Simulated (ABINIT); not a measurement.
ABINIT run on Ca (Fm-3m, 1 atom in the cell): relaxation of cell and atoms.

Level of theory: PBEsol, PAW (JTH v2.0 PBE PAW, files made for PBE) (plane waves; ABINIT).

Input as run:

```
# Ca, JTH v2.0 PBE PAW
pp_dirpath "./"
pseudos "Ca.GGA_PBE-JTH.xml"
acell 3*1.0
rprim
        -0.0000000000    5.1844957483    5.1844957483
         5.1844957483   -0.0000000000    5.1844957483
         5.1844957483    5.1844957483    0.0000000000
natom 1
ntypat 1
znucl 20
typat 1
xcart    0.0000000000    0.0000000000    0.0000000000
ecut 20
pawecutdg 40
pawxcdev 0
ixc -116133
occopt 7
tsmear 0.2 eV
nband 10
kptopt 1
ngkpt 8 8 8
nshiftk 1
shiftk 0 0 0
nstep 100
tolvrs 1.0e-11
ionmov 22
ntime 40
tolmxf 2.0e-04
optcell 2
dilatmx 1.08
ecutsm 0.5
prtwf 0
prtden 0
prtvol 1
```

Output, abridged:

```
--- !BeginCycle
solver: {iscf: 17, nstep: 100, nline: 4, wfoptalg: 10, }
tolerances: {tolvrs: 1.00E-11, }
...

     iter   Etot(hartree)      deltaE(h)  residm     nres2
 ETOT  1  -36.958778788468    -3.696E+01 1.606E-01 3.313E-01
 ETOT  2  -36.991304226903    -3.253E-02 2.388E-02 1.313E-01
 ETOT  3  -36.991108261648     1.960E-04 2.024E-03 2.544E-02
 ETOT  4  -36.991090420695     1.784E-05 2.686E-03 4.927E-03
 ETOT  5  -36.991081382563     9.038E-06 3.568E-04 7.081E-05
   [... 2 lines left out ...]
 ETOT  8  -36.991081255042     6.195E-09 1.805E-04 2.006E-07
 ETOT  9  -36.991081254807     2.351E-10 2.159E-05 4.043E-09
 ETOT 10  -36.991081254804     2.501E-12 5.683E-05 6.726E-11
 ETOT 11  -36.991081254805    -2.842E-13 1.565E-05 1.870E-12
 At SCF step   11       nres2   =  1.87E-12 < tolvrs=  1.00E-11 =>converged.

 Cartesian components of stress tensor (hartree/bohr^3)
  sigma(1 1)=  1.04315443E-05  sigma(3 2)=  0.00000000E+00
  sigma(2 2)=  1.04315443E-05  sigma(3 1)=  0.00000000E+00
  sigma(3 3)=  1.04315443E-05  sigma(2 1)=  0.00000000E+00

 ----iterations are completed or convergence reached----

 reduced coordinates (array xred) for    1 atoms
       0.000000000000      0.000000000000      0.000000000000
 cartesian forces (eV/Angstrom) at end:
    1     -0.00000000000000    -0.00000000000000    -0.00000000000000
 frms,max,avg= 0.0000000E+00 0.0000000E+00   0.000E+00  0.000E+00  0.000E+00 e/A
 length scales=  7.289075244806  7.289075244806  7.289075244806 bohr
              =  3.857212491249  3.857212491249  3.857212491249 angstroms
   [... lines left out ...]
 Fermi (or HOMO) energy (hartree) =   0.12977   Average Vxc (hartree)=  -0.29045
   [... lines left out ...]
'-kT*entropy'       : -8.88255045926019E-04
total_energy        : -3.69911063715734E+01
total_energy_eV     : -1.00657919488298E+03
...

-Cartesian components of stress tensor (GPa)         [Pressure=  2.4351E-03 GPa]
- sigma(1 1)= -2.43508636E-03  sigma(3 2)=  0.00000000E+00
- sigma(2 2)= -2.43508636E-03  sigma(3 1)=  0.00000000E+00
- sigma(3 3)= -2.43508636E-03  sigma(2 1)=  0.00000000E+00

 Calculation completed.
```

The run converged. 

Summary of the result:
| Quantity | Result |
|---|---|
| Free energy E − TS | -1006.58 eV |
| Fermi level (on the code's own zero) | 3.53 eV |
| Pressure | 0.00 GPa |
| Final cell | a = b = c = 3.857 Å, α = β = γ = 60.00° |
| Final volume per atom | 40.58 Å³ |
| Relaxation steps | 6 |

The starting cell comes from a database of computed structures (which also holds hypothetical and non-ambient phases and stackings), without a prior relaxation at this level. Its lattice was rescaled by a random factor within 2.5 % of one. The potentials were made for another functional than the one used. The relaxation keeps the symmetry of its start, so its end need not be a minimum.

Cost on one core of a shared machine: roughly 60 s.
